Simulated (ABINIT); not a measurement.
# Input and output of a self-consistent single point for SrTl3 (Pm-3m, 4 atoms in the cell) (ABINIT)

Method of the run: LDA (PW92), norm-conserving pseudopotentials (PseudoDojo nc-sr-04 LDA standard) (plane waves; ABINIT).

Input as run:

```
# SrTl3, PseudoDojo nc-sr-04 LDA standard
pp_dirpath "./"
pseudos "Sr.upf, Tl.upf"
acell 9.3431650081 9.3431650081 9.3431650081
rprim
         1.0000000000    0.0000000000    0.0000000000
         0.0000000000    1.0000000000    0.0000000000
         0.0000000000    0.0000000000    1.0000000000
natom 4
ntypat 2
znucl 38 81
typat 1 2 2 2
xred
         0.0000000000    0.0000000000    0.0000000000
         0.0000000000    0.5000000000    0.5000000000
         0.5000000000    0.0000000000    0.5000000000
         0.5000000000    0.5000000000    0.0000000000
ecut 34
occopt 3
tsmear 0.00367493
nband 33
kptopt 1
ngkpt 5 5 5
nshiftk 1
shiftk 0 0 0
nstep 80
tolvrs 1.0e-12
prtwf 0
prtden 0
enunit 2
```

Output, abridged:

```
 Symmetries : space group Pm -3 m (#221); Bravais cP (primitive cubic)

 -outvars: echo values of preprocessed input variables --------
            acell      9.3431650081E+00  9.3431650081E+00  9.3431650081E+00 Bohr
             ecut      3.40000000E+01 Hartree
           enunit           2
              ixc       -1012
         kptrlatt        5    0    0      0    5    0      0    0    5
          kptrlen      4.67158250E+01
            natom           4
            nband          33
            ngfft          50      50      50
             nkpt          10
            nstep          80
             nsym          48
           ntypat           2
           occopt           3
          spgroup         221
           tolvrs      1.00000000E-12
           tsmear      3.67493000E-03 Hartree
            typat      1  2  2  2
             xred      0.0000000000E+00  0.0000000000E+00  0.0000000000E+00
                       0.0000000000E+00  5.0000000000E-01  5.0000000000E-01
                       5.0000000000E-01  0.0000000000E+00  5.0000000000E-01
                       5.0000000000E-01  5.0000000000E-01  0.0000000000E+00
            znucl       38.00000   81.00000

== DATASET  1 ==================================================================

 Real(R)+Recip(G) space primitive vectors, cartesian coordinates (Bohr,Bohr^-1):
 R(1)=  9.3431650  0.0000000  0.0000000  G(1)=  0.1070301  0.0000000  0.0000000
 R(2)=  0.0000000  9.3431650  0.0000000  G(2)=  0.0000000  0.1070301  0.0000000
 R(3)=  0.0000000  0.0000000  9.3431650  G(3)=  0.0000000  0.0000000  0.1070301
 Unit cell volume ucvol=  8.1560909E+02 bohr^3
 Angles (23,13,12)=  9.00000000E+01  9.00000000E+01  9.00000000E+01 degrees

 getcut: wavevector=  0.0000  0.0000  0.0000  ngfft=  50  50  50
         ecut(hartree)=     34.000   => boxcut(ratio)=   2.03878

12 -1012 2 -1 1812                            pspcod,pspxc,lmax,lloc,mmax
     nproj     2     2     2

12 -1012 2 -1 1936                            pspcod,pspxc,lmax,lloc,mmax
     nproj     2     2     2

   6.05649668E+03                                ecore*ucvol(ha*bohr**3)

_setup2: Arith. and geom. avg. npw (full set) are    7723.480    7723.467

--- !BeginCycle
solver: {iscf: 7, nstep: 80, nline: 4, wfoptalg: 0, }
tolerances: {tolvrs: 1.00E-12, }
...

     iter   Etot(hartree)      deltaE(h)  residm     vres2
 ETOT  1  -215.83136472259    -2.158E+02 1.692E-01 7.000E+01
 ETOT  2  -216.34368147311    -5.123E-01 1.540E-02 3.495E+00
 ETOT  3  -216.34407287336    -3.914E-04 3.300E-02 1.584E-01
 ETOT  4  -216.34408413199    -1.126E-05 1.760E-03 1.732E-02
 ETOT  5  -216.34408650933    -2.377E-06 7.115E-04 5.740E-04
 ETOT  6  -216.34408663675    -1.274E-07 1.944E-04 2.813E-05
 ETOT  7  -216.34408664195    -5.204E-09 1.716E-04 1.120E-07
 ETOT  8  -216.34408664197    -1.961E-11 4.224E-05 5.844E-09
 ETOT  9  -216.34408664197    -1.137E-12 3.733E-05 6.200E-11
 ETOT 10  -216.34408664198    -8.669E-12 1.278E-05 1.021E-12
 ETOT 11  -216.34408664197     9.038E-12 1.199E-05 2.797E-15

 At SCF step   11       vres2   =  2.80E-15 < tolvrs=  1.00E-12 =>converged.

 Cartesian components of stress tensor (hartree/bohr^3)
  sigma(1 1)=  9.75153703E-05  sigma(3 2)=  0.00000000E+00
  sigma(2 2)=  9.75153703E-05  sigma(3 1)=  0.00000000E+00
  sigma(3 3)=  9.75153703E-05  sigma(2 1)=  0.00000000E+00

 ----iterations are completed or convergence reached----

 reduced coordinates (array xred) for    4 atoms
       0.000000000000      0.000000000000      0.000000000000
       0.000000000000      0.500000000000      0.500000000000
       0.500000000000      0.000000000000      0.500000000000
       0.500000000000      0.500000000000      0.000000000000
 cartesian forces (eV/Angstrom) at end:
    1     -0.00000000000000    -0.00000000000000    -0.00000000000000
    2     -0.00000000000000    -0.00000000000000    -0.00000000000000
    3     -0.00000000000000    -0.00000000000000    -0.00000000000000
    4     -0.00000000000000    -0.00000000000000    -0.00000000000000
 frms,max,avg= 0.0000000E+00 0.0000000E+00   0.000E+00  0.000E+00  0.000E+00 e/A
 length scales=  9.343165008100  9.343165008100  9.343165008100 bohr
              =  4.944189978382  4.944189978382  4.944189978382 angstroms
 Fermi (or HOMO) energy (hartree) =   0.20295   Average Vxc (hartree)=  -0.38325
 Eigenvalues (hartree) for nkpt=  10  k points:
 kpt#   1, nband= 33, wtk=  0.00800, kpt=  0.0000  0.0000  0.0000 (reduced coord)
  -1.09903   -0.44007   -0.44007   -0.44007   -0.22240   -0.22240   -0.22240   -0.22170
  -0.21700   -0.21700   -0.20949   -0.20949   -0.20949   -0.20292   -0.20292   -0.19909
  -0.19565   -0.19565   -0.19565   -0.12824    0.05301    0.05301    0.17141    0.17141
   0.17141    0.33262    0.33668    0.33682    0.33870    0.33870    0.33875    0.34163
   0.34163
      occupation numbers for kpt#   1
   2.00000    2.00000    2.00000    2.00000    2.00000    2.00000    2.00000    2.00000
   2.00000    2.00000    2.00000    2.00000    2.00000    2.00000    2.00000    2.00000
   2.00000    2.00000    2.00000    2.00000    2.00000    2.00000    1.99963    1.99963
   1.99963    0.00000    0.00000    0.00000    0.00000    0.00000    0.00000    0.00000
   0.00000
 prteigrs : prtvol=0 or 1, do not print more k-points.

 Fermi (or HOMO) energy (eV) =   5.52252   Average Vxc (eV)= -10.42886
 Eigenvalues (   eV  ) for nkpt=  10  k points:
 kpt#   1, nband= 33, wtk=  0.00800, kpt=  0.0000  0.0000  0.0000 (reduced coord)
 -29.90623  -11.97489  -11.97489  -11.97489   -6.05175   -6.05175   -6.05175   -6.03274
  -5.90489   -5.90489   -5.70061   -5.70061   -5.70061   -5.52162   -5.52162   -5.41762
  -5.32384   -5.32384   -5.32384   -3.48968    1.44249    1.44249    4.66418    4.66418
   4.66418    9.05117    9.16142    9.16522    9.21640    9.21640    9.21772    9.29611
   9.29611
 prteigrs : prtvol=0 or 1, do not print more k-points.

--- !EnergyTerms
comment             : Components of total free energy in Hartree
kinetic             :  1.02879577945824E+02
hartree             :  3.74097520704438E+01
xc                  : -6.51861320616977E+01
Ewald energy        : -1.48091315696357E+02
psp_core            :  7.42573466201904E+00
local_psp           : -1.24653455658559E+02
non_local_psp       : -2.61253330754674E+01
internal            : -2.16341171813794E+02
'-kT*entropy'       : -2.91482817702565E-03
total_energy        : -2.16344086641971E+02
total_energy_eV     : -5.88702198745577E+03
band_energy         : -1.04054530731324E+01
...

-Cartesian components of stress tensor (GPa)         [Pressure= -2.8690E+00 GPa]
- sigma(1 1)=  2.86900076E+00  sigma(3 2)=  0.00000000E+00
- sigma(2 2)=  2.86900076E+00  sigma(3 1)=  0.00000000E+00
- sigma(3 3)=  2.86900076E+00  sigma(2 1)=  0.00000000E+00

 Calculation completed.
```

The run converged in 11 iterations.

The starting cell comes from a database of computed structures (which also holds hypothetical and non-ambient phases and stackings), without a prior relaxation at this level.

Cost on one core of a shared machine: roughly 2 min.
